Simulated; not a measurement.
## Response to strain and stress in SnO

Take SnO in the litharge type structure (space group P4/nmm, No. 129) as the base.

```
CELL_PARAMETERS angstrom
      3.79339     0.00000     0.00000
      0.00000     3.79339     0.00000
      0.00000     0.00000     4.76431
ATOMIC_POSITIONS crystal
  Sn 0.50000 0.00000 0.24059
  Sn 0.00000 0.50000 0.75941
  O  0.00000 0.00000 0.00000
  O  0.50000 0.50000 0.00000
```

Cartesian axes are those of the cell as printed.

Atoms relax in every strained cell; under biaxial strain the out-of-plane vector relaxes, under stress the whole cell.

Calculations: DFT with r2SCAN+rVV10, PAW potentials and a 500 eV plane-wave cutoff, spin-orbit coupling left out.

Candidates:
(a) isotropic strain +1.97 %
(b) tensor shear ε_yz = +1.38 %
(c) uniaxial strain ε_xx = −0.65 %

### Question
Order them by largest internal atomic displacement, highest first.

### Answer
(a) isotropic strain +1.97 % (0.042 Å), (b) tensor shear ε_yz = +1.38 % (0.025 Å), (c) uniaxial strain ε_xx = −0.65 % (0.006 Å)

No symmetry-breaking start was tried, so stability is untested.
